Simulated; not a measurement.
Surface: alpha-Al2O3(0001), fully hydroxylated, (sqrt3 x sqrt3)R30 cell, 3 oxygen layers, lowest OH layer fixed; cell 8.3 x 8.3 Å at 120°; about 4 Å thick over its heavy atoms, 18 atoms held. Method: PBE-D3(BJ) (plane waves to 420 eV, PAW). Sampling: 1x1x1 k points. The slab states were run without spin polarisation. A thicker slab, a larger cell or a denser mesh can move such energies by a tenth of an eV or more. Barriers come from a climbing-image nudged elastic band between relaxed ends, or a saddle search from its top (force threshold 0.05 eV/Å), without zero-point or thermal terms. A partial Hessian shows a single imaginary mode at the top, within the atoms moved. The relaxed ends are local minima reached from one prepared geometry each.

The reaction: H2O attacks the fragment of SiH4 (once exchanged) and H2 forms. It starts from the surface left by an earlier step (SiH4 exchanges a ligand with a surface O-H group and H2 forms), after H2 has left. Bonds to break: Si(a0)-H(a3), O(b0)-H(b1). Bonds to form or keep: Si(a0)-O(b0), H(a3)-H(b1).

Relaxed start, atoms near the reaction:

```csv
atom,x (Å),y (Å),z (Å)
O(0),0.760,1.296,6.154
O(1),-1.663,2.807,6.195
O(2),-4.114,6.956,6.196
O(3),-3.907,4.226,6.281
O(4),0.844,4.161,6.127
O(5),-1.564,0.053,6.187
O(6),-1.589,5.423,6.184
O(7),-4.015,1.279,6.178
O(8),-6.464,2.798,6.203
Al(9),-2.439,1.396,5.297
Al(10),-4.791,5.539,5.295
Al(11),-0.010,5.522,5.275
Al(13),-2.388,4.148,4.984
O(18),-5.539,4.231,4.040
O(19),-0.761,4.238,4.009
O(21),-3.300,5.500,4.045
H(48),-6.306,5.153,7.076
H(49),-0.688,2.769,6.073
H(50),-3.142,6.963,6.283
H(52),1.122,4.219,7.051
H(53),-1.373,0.340,7.089
H(54),-1.454,5.039,7.070
H(55),-4.551,2.091,6.173
H(56),-6.889,2.865,7.069
Si(a0),-3.993,4.163,7.918
H(a2),-5.414,4.363,8.374
H(a3),-3.568,2.837,8.447
H(a4),-3.200,5.235,8.592
O(b0),-0.689,3.829,8.571
H(b1),-1.142,3.264,7.897
H(b2),-1.265,3.808,9.350
```

**Question.** What does the calculation give for this step?

**Answer.** Barrier 1.81 eV forward and 2.53 eV back, reaction energy -0.73 eV.

**Question.** How long are the bonds that change, at the top of the path?

**Answer.** 
```tsv
pair	start (Å)	top (Å)	end (Å)
Si(a0)-H(a3)	1.49	1.72	3.72
Si(a0)-O(b0)	3.38	1.99	1.66
H(a3)-H(b1)	2.52	1.03	0.76
O(b0)-H(b1)	0.99	1.23	3.62
```
